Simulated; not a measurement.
A 31-atom cell of Ag vacancy + In on the Ag site in fcc Ag, charge 0, off equilibrium (a step of a relaxation). Level of theory: PBE, PAW (plane waves to 420 eV). 6×6×6 shifted k-points, no spin polarisation. The relaxation began from host sites. No random moves were made, so the site's symmetry is held.

```
31
Lattice="8.297 0.000 0.000 0.000 8.297 0.000 0.000 0.000 8.297" Properties=species:S:1:pos:R:3 pbc="T T T"
In     0.000     2.074     2.074
Ag     2.074     0.000     2.074
Ag     2.074     2.074     0.000
Ag     0.000     0.000     4.148
Ag     0.000     2.074     6.223
Ag     2.074     0.000     6.223
Ag     2.074     2.074     4.148
Ag     0.000     4.148     0.000
Ag     0.000     6.223     2.074
Ag     2.074     4.148     2.074
Ag     2.074     6.223     0.000
Ag     0.000     4.148     4.148
Ag     0.000     6.223     6.223
Ag     2.074     4.148     6.223
Ag     2.074     6.223     4.148
Ag     4.148     0.000     0.000
Ag     4.148     2.074     2.074
Ag     6.223     0.000     2.074
Ag     6.223     2.074     0.000
Ag     4.148     0.000     4.148
Ag     4.148     2.074     6.223
Ag     6.223     0.000     6.223
Ag     6.223     2.074     4.148
Ag     4.148     4.148     0.000
Ag     4.148     6.223     2.074
Ag     6.223     4.148     2.074
Ag     6.223     6.223     0.000
Ag     4.148     4.148     4.148
Ag     4.148     6.223     6.223
Ag     6.223     4.148     6.223
Ag     6.223     6.223     4.148
```

**Question.** Which atoms (counted from 1) feel the largest forces, and how much energy is released by the end of this relaxation?

**Answer.** 
```json
[
 {"atom": "In1", "Fx": "0.00", "Fy": "-0.27", "Fz": "-0.27", "size (eV/Å)": "0.38"},
 {"atom": "Ag10", "Fx": "0.11", "Fy": "0.13", "Fz": "0.01", "size (eV/Å)": "0.17"},
 {"atom": "Ag26", "Fx": "-0.11", "Fy": "0.13", "Fz": "0.01", "size (eV/Å)": "0.17"},
 {"atom": "Ag7", "Fx": "0.11", "Fy": "0.01", "Fz": "0.13", "size (eV/Å)": "0.17"},
 {"atom": "Ag23", "Fx": "-0.11", "Fy": "0.01", "Fz": "0.13", "size (eV/Å)": "0.17"},
 {"atom": "Ag5", "Fx": "0.00", "Fy": "-0.12", "Fz": "0.10", "size (eV/Å)": "0.16"},
 {"atom": "Ag9", "Fx": "0.00", "Fy": "0.10", "Fz": "-0.12", "size (eV/Å)": "0.16"},
 {"atom": "Ag2", "Fx": "-0.03", "Fy": "-0.09", "Fz": "-0.12", "size (eV/Å)": "0.15"},
 {"atom": "Ag18", "Fx": "0.03", "Fy": "-0.09", "Fz": "-0.12", "size (eV/Å)": "0.15"},
 {"atom": "Ag19", "Fx": "0.03", "Fy": "-0.12", "Fz": "-0.09", "size (eV/Å)": "0.15"},
 {"atom": "Ag3", "Fx": "-0.03", "Fy": "-0.12", "Fz": "-0.09", "size (eV/Å)": "0.15"},
 {"atom": "Ag13", "Fx": "0.00", "Fy": "0.11", "Fz": "0.11", "size (eV/Å)": "0.15"},
 {"atom": "Ag12", "Fx": "0.00", "Fy": "0.10", "Fz": "0.10", "size (eV/Å)": "0.14"},
 {"atom": "Ag4", "Fx": "0.00", "Fy": "-0.11", "Fz": "0.09", "size (eV/Å)": "0.14"},
 {"atom": "Ag8", "Fx": "0.00", "Fy": "0.09", "Fz": "-0.11", "size (eV/Å)": "0.14"},
 {"atom": "Ag6", "Fx": "-0.10", "Fy": "-0.01", "Fz": "0.10", "size (eV/Å)": "0.14"},
 {"atom": "Ag22", "Fx": "0.10", "Fy": "-0.01", "Fz": "0.10", "size (eV/Å)": "0.14"},
 {"atom": "Ag27", "Fx": "0.10", "Fy": "0.10", "Fz": "-0.01", "size (eV/Å)": "0.14"},
 {"atom": "Ag11", "Fx": "-0.10", "Fy": "0.10", "Fz": "-0.01", "size (eV/Å)": "0.14"}
]
```
Relaxation lowers the energy by 0.056 eV.
